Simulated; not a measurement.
```yaml
crystal:
  lattice:
    - [9.51372, -0.00075, -0.04030]
    - [-0.00075, 9.53470, -0.04035]
    - [-0.04030, -0.04034, 9.50733]
  atoms:
    - { symbol: Ga, position: [0.74593, 0.24791, 0.25278] }
    - { symbol: Ga, position: [0.25424, 0.75255, 0.74729] }
    - { symbol: Ga, position: [0.25130, 0.24709, 0.25325] }
    - { symbol: Ga, position: [0.74878, 0.75313, 0.74716] }
    - { symbol: Ga, position: [0.25113, 0.75241, 0.24684] }
    - { symbol: Ga, position: [0.74919, 0.24708, 0.75311] }
    - { symbol: Ga, position: [0.25450, 0.24756, 0.75328] }
    - { symbol: Ga, position: [0.74576, 0.75256, 0.24670] }
    - { symbol: Ga, position: [0.00027, 0.24812, 0.46523] }
    - { symbol: Ga, position: [0.49652, 0.75177, 0.96233] }
    - { symbol: In, position: [0.03615, 0.50021, 0.24917] }
    - { symbol: Ga, position: [0.53340, 0.00131, 0.75448] }
    - { symbol: Ga, position: [0.46391, 0.50220, 0.74866] }
    - { symbol: Ga, position: [0.96542, 0.00152, 0.24565] }
    - { symbol: Ga, position: [0.24990, 0.03742, 0.50001] }
    - { symbol: In, position: [0.74372, 0.53409, 0.99804] }
    - { symbol: Ga, position: [0.74485, 0.46279, 0.49943] }
    - { symbol: Ga, position: [0.24958, 0.96287, 0.00027] }
    - { symbol: Ga, position: [0.99980, 0.75678, 0.03202] }
    - { symbol: Ga, position: [0.49698, 0.25362, 0.54139] }
    - { symbol: Ga, position: [0.04009, 0.99825, 0.75044] }
    - { symbol: Ga, position: [0.53104, 0.49840, 0.25447] }
    - { symbol: Ga, position: [0.25564, 0.46155, 0.99969] }
    - { symbol: In, position: [0.75022, 0.96578, 0.50010] }
    - { symbol: Ga, position: [0.46149, 0.99874, 0.24972] }
    - { symbol: In, position: [0.96882, 0.49789, 0.74529] }
    - { symbol: Ga, position: [0.75071, 0.03651, 0.99955] }
    - { symbol: Ga, position: [0.25472, 0.53827, 0.50003] }
    - { symbol: Ga, position: [0.49842, 0.24603, 0.04118] }
    - { symbol: Ga, position: [0.00509, 0.75375, 0.53162] }
    - { symbol: Ga, position: [0.49825, 0.74826, 0.46201] }
    - { symbol: Ga, position: [0.00458, 0.24065, 0.96499] }
    - { symbol: O, position: [0.34340, 0.61269, 0.88429] }
    - { symbol: O, position: [0.84792, 0.12052, 0.38099] }
    - { symbol: O, position: [0.11907, 0.33227, 0.11196] }
    - { symbol: O, position: [0.60288, 0.84199, 0.61856] }
    - { symbol: O, position: [0.88774, 0.15838, 0.11257] }
    - { symbol: O, position: [0.39115, 0.65821, 0.61159] }
    - { symbol: O, position: [0.61328, 0.15713, 0.89224] }
    - { symbol: O, position: [0.12234, 0.66647, 0.38675] }
    - { symbol: O, position: [0.39483, 0.34106, 0.89030] }
    - { symbol: O, position: [0.89732, 0.84098, 0.37703] }
    - { symbol: O, position: [0.11563, 0.11102, 0.34169] }
    - { symbol: O, position: [0.60942, 0.62244, 0.83298] }
    - { symbol: O, position: [0.87485, 0.38608, 0.34530] }
    - { symbol: O, position: [0.38571, 0.88866, 0.84247] }
    - { symbol: O, position: [0.34401, 0.38689, 0.61591] }
    - { symbol: O, position: [0.83959, 0.89013, 0.11040] }
    - { symbol: O, position: [0.11184, 0.15849, 0.61550] }
    - { symbol: O, position: [0.59689, 0.66008, 0.11768] }
    - { symbol: O, position: [0.38185, 0.38707, 0.16317] }
    - { symbol: O, position: [0.89346, 0.88044, 0.66165] }
    - { symbol: O, position: [0.60548, 0.34157, 0.39236] }
    - { symbol: O, position: [0.11536, 0.84178, 0.88342] }
    - { symbol: O, position: [0.87937, 0.33212, 0.60917] }
    - { symbol: O, position: [0.38433, 0.84355, 0.11206] }
    - { symbol: O, position: [0.38751, 0.15725, 0.39006] }
    - { symbol: O, position: [0.88876, 0.66829, 0.88096] }
    - { symbol: O, position: [0.61315, 0.10822, 0.16366] }
    - { symbol: O, position: [0.12446, 0.61945, 0.65002] }
    - { symbol: O, position: [0.38345, 0.61174, 0.34091] }
    - { symbol: O, position: [0.88767, 0.10519, 0.83993] }
    - { symbol: O, position: [0.60799, 0.87986, 0.33524] }
    - { symbol: O, position: [0.12658, 0.38036, 0.84707] }
    - { symbol: O, position: [0.16014, 0.38020, 0.40006] }
    - { symbol: O, position: [0.65738, 0.88791, 0.88752] }
    - { symbol: O, position: [0.16174, 0.88970, 0.61127] }
    - { symbol: O, position: [0.64907, 0.37742, 0.12227] }
    - { symbol: O, position: [0.11346, 0.89012, 0.15447] }
    - { symbol: O, position: [0.61602, 0.39218, 0.66496] }
    - { symbol: O, position: [0.88223, 0.62846, 0.15648] }
    - { symbol: O, position: [0.38385, 0.11251, 0.66206] }
    - { symbol: O, position: [0.34269, 0.11297, 0.11393] }
    - { symbol: O, position: [0.83905, 0.61916, 0.59932] }
    - { symbol: O, position: [0.34199, 0.88758, 0.38633] }
    - { symbol: O, position: [0.84786, 0.36927, 0.89247] }
    - { symbol: O, position: [0.16056, 0.11079, 0.88873] }
    - { symbol: O, position: [0.65530, 0.61301, 0.38526] }
    - { symbol: O, position: [0.16175, 0.61905, 0.10012] }
    - { symbol: O, position: [0.64922, 0.12223, 0.62066] }
```

The mixing enthalpy is taken against the end members in the bixbyite type (which need not be the stable form of Ga2O3), relaxed in the same cell and mesh.

These are PBE (plane waves to 420 eV, PAW) values and carry that method's errors. Scalar-relativistic, without spin–orbit coupling; PBE gaps are too small against experiment. Its k-point mesh 2×2×2 shifted by 0.5, 0.5, 0.5, Fermi–Dirac width 0.01 eV.

Question: Give the composition and order of this alloy cell, and its volume, bond lengths, mixing enthalpy and gap.

Answer: A 80-atom cell of (In,Ga)2O3 started in the bixbyite structure, site fractions In 0.125, Ga 0.875, short-range order -0.05 in the first shell of the mixed sites (0 is random, a negative value favours unlike neighbours), space group P1 at the end.
- volume per atom = 10.78 Å³
- Ga–O bonds = 2.036 Å on average, from 1.945 to 2.158 (168)
- In–O bonds = 2.162 Å on average, from 2.090 to 2.214 (24)
- mixing enthalpy per site of the mixed sublattice = 46 meV
- departure of the mean lattice parameter from Vegard's line = under 0.15 %, inside the noise of the relaxations
- PBE gap over the mesh and listed points off it = 1.87 eV
